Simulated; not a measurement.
O on the (100) surface of silicon (2x1 dimers with OH on every atom; a constructed slab, bottom: monofluoride dimers), one in a cell of 60 Å², started at the site 'bridge H-H (span 3.9 Å)'

Level of theory: PBE (plane waves to 420 eV, PAW).

Model: 45-atom slab, 13.0 Å thick at the start with caps and adatoms under the adsorbate (thin: gaps and levels are the slab's own), 3x3x1 mesh, Fermi-Dirac 0.01 eV, dipole correction, 20 atoms held, the rest relaxed; symmetry of the start imposed; spin-polarised, ending with about 0.7 μB a cell, a value that depends on the mesh; orders that need a larger cell were not tried, no spin-orbit, no U, no dispersion correction. The slab shows no gap on its mesh. At the end the added O is bonded to two H taken from surface OH groups (1.01 Å), and the water so formed stays hydrogen-bonded to the surface (two more H at 1.80 Å). In PBE it is, or lies within 0.03 eV of, the lowest of the starts that converged.

```
Item                                                                                                                                                                                       Result
----------------------------------------------------------------------------------------------------------  -------------------------------------------------------------------------------------
energy of the end state, in which the adsorbate took 2 H from the surface and became H2O, against ½ O2(g)                                                                                0.32 eV
change of the step from the bottom to the top vacuum level, against the clean slab                                                                                                        3.05 eV
energy released by relaxation                                                                                                                                                             2.56 eV
height of the binding atom over the mean of the top host atoms                                                                                                                          -0.052 Å
largest move of a host atom                                                                                                                                                                2.48 Å
caution                                                                                                     the largest move is a transferred H; the energy includes breaking two surface O-H bonds
note                                                                                                                                                the adsorbate left its starting site by 2.8 Å
```

A negative adsorption energy means that the adsorbate is more stable on the surface than in its reference.
